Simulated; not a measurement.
Results of PBEsol (PAW) for cubic perovskite KCdF3.

The input as run:

Input:
```yaml
crystal:
  lattice:
    - [4.4140971093, 0.0, 0.0]
    - [0.0, 4.4140971093, 0.0]
    - [0.0, 0.0, 4.4140971093]
  atoms:
    - { symbol: K, position: [0.0, 0.0, 0.0] }
    - { symbol: Cd, position: [0.5, 0.5, 0.5] }
    - { symbol: F, position: [0.5, 0.0, 0.5] }
    - { symbol: F, position: [0.0, 0.5, 0.5] }
    - { symbol: F, position: [0.5, 0.5, 0.0] }
basis:
  ecutwfc: 520
  ecutrho_ratio: 4
  xc_grid: 2
kpoints:
  mp_grid: { grid: [8, 8, 8] }
hamiltonian:
  xc: pbesol
  dispersion: none
  pseudopotentials: { kind: paw }
scf:
  occupations: { method: fermi_dirac, width: 0.01 }
  convergence: { dr2_threshold: 0.0000000005 }
output:
  forces: true
  stress: true
  eigenvalues: true
```

The run printed, among other lines:

```
Crystal: 5 atoms, lattice volume = 86.005 Å³
Basis set: ecut = 520 eV, 2325 PW (Γ), exchange–correlation on 72×72×72 points (8 copies of the dense FFT grid, shifted against one another)
Bands: 30, of which v1, the nominal top of the filled ones, is band 25 counted from 1 (24 counted from 0)
Symmetry: 48 space group operations
Space group: Pm-3m (ITA 221), of the structure as read, at distance tolerance 4.4e-5 Å
k-points: 35 of 512
Functional: x = pbesol(κ = 0.804, μ = 0.12345679012345678), c = pbesol(β = 0.046)
SCF iter   1: F=—  HF=-12105.072446 eV  |F-HF|=—  |Δ(HF+E_count)|=         —  Δρ=1.22e-2  dr2=8.43e-2
SCF iter   2: F=—  HF=-12105.049661 eV  |F-HF|=—  |Δ(HF+E_count)|=   2.28e-2  Δρ=2.72e-3  dr2=2.48e-3
  ...
SCF iter   7: F=—  HF=-12105.049400 eV  |F-HF|=—  |Δ(HF+E_count)|=   1.31e-7  Δρ=1.36e-6  dr2=1.21e-9
SCF iter   8: F=-12105.049400 eV  HF=-12105.049400 eV  |F-HF|=7.09e-11  |Δ(HF+E_count)|=   3.79e-9  Δρ=2.82e-7  dr2=6.43e-11
SCF 1 converged in 8 iterations: F = -12105.049400 eV  dr2 = 6.43e-11
SCF converged after 8 iterations
Free energy (F): -12105.049400 eV
Internal energy: -12105.049400 eV  (E = F + TS)
E sigma→0 (E₀):  -12105.049400 eV
Fermi energy:    5.160014 eV
--- Forces (eV/Å), atoms counted from 1 ---
  atom   1  K     -0.00000000     0.00000000     0.00000000
  atom   2  Cd     0.00000000    -0.00000000     0.00000000
  atom   3  F     -0.00000000    -0.00000000    -0.00000000
  atom   4  F      0.00000000    -0.00000000    -0.00000000
  atom   5  F      0.00000000     0.00000000    -0.00000000
--- Stress (GPa, compression-positive) ---
       -1.166407      -0.000000       0.000000
       -0.000000      -1.166407       0.000000
        0.000000       0.000000      -1.166407
  P = ⅓ Tr σ = -1.1664 GPa (-11.664 kbar)
```

The cell is one volume of an energy–volume scan, off the minimum.

The PAW data were made under PBE.

Note: this is a single point with the atoms on their ideal cubic sites, where symmetry makes the forces zero, so the cell can be a saddle point above a distorted one.

Computing time: about 6 core-seconds (a rough figure).
